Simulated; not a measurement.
zinc-blende AlP: the defect N on the P site

All values below come from PBE, PAW (plane waves to 420 eV). Cell: 64 sites, 2×2×2; final energies on a 2×2×2 shifted mesh. Site at the start: the P site. Energies of charged states are corrected for periodic images (point charge plus alignment at distant sites). Dielectric constants: PBE linear response of the host. Host gap at this level: 1.63 eV. These values are not converged in cell size to better than tenths of an eV. Levels are measured in PBE's own, too narrow, gap. Spin–orbit coupling is left out. Each state is the lowest found from its start.

Formation energies E_f are given with the Fermi level at the valence-band maximum. Chemical conditions: Al-rich (Δμ(P) = -1.26 eV, Δμ(N) = -2.74 eV, bounded by wurtzite AlN; only phases computed here count, gases as isolated molecules at 0 K); P-rich (Δμ(P) = 0.00 eV, Δμ(N) = -1.47 eV, bounded by wurtzite AlN; only phases computed here count, gases as isolated molecules at 0 K). Reference phases: N: N2 molecule in a box, P: black phosphorus.

```json
[
 {"charge": "+1*", "moment (μB)": "fractional", "largest move off a lattice site (Å)": "0.36", "image correction with alignment (eV)": "–", "E_f, Al-rich (eV)": "–", "E_f, P-rich (eV)": "–"},
 {"charge": "0", "moment (μB)": "not spin-polarised", "largest move off a lattice site (Å)": "0.35", "image correction with alignment (eV)": "0.00", "E_f, Al-rich (eV)": "1.63", "E_f, P-rich (eV)": "1.63"},
 {"charge": "−1*", "moment (μB)": "1.0", "largest move off a lattice site (Å)": "0.36", "image correction with alignment (eV)": "–", "E_f, Al-rich (eV)": "–", "E_f, P-rich (eV)": "–"}
]
```

* At this level the carrier isn't localised at the defect: at charge +1 holes occupy the valence band; at charge −1 electrons occupy the conduction band. Such a state is shallow or no state of the defect, and this cell gives it no level.

Starting moments that weren't kept: charge +1 began with 1 μB and ended with 0.3.
